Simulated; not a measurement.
# A computed series for Cs2AgBiBr6: response to strain

Base system: Cs2AgBiBr6 (space group Fm-3m, No. 225; a = 11.4791 Å). Axes: x, y, z lie along the cube axes.

Strains are applied to the cell and any free atomic positions relax; under biaxial strain the out-of-plane vector relaxes too.

Calculations: PBE, PAW, 420 eV (without spin-orbit coupling).

| biaxial strain, plane normal [001], relaxed out of plane (%) | out-of-plane strain (%) |
|---|---|
| 0 | 0.00 |
| 0.75 | ? |
| 1.5 | -1.37 |
| 2.25 | -1.95 |
| 3 | -2.48 |

Problem. Fit ε⊥ = −νε + γε² (strains in %) to the rows shown and predict the withheld row.

Solution. Least squares on the printed values gives ν = 1.00 (the biaxial Poisson response) and γ = 0.057 (largest residual 0.00 %); this predicts -0.72 %, and the run gives -0.73 %, in agreement.

No phonon test of stability was made.
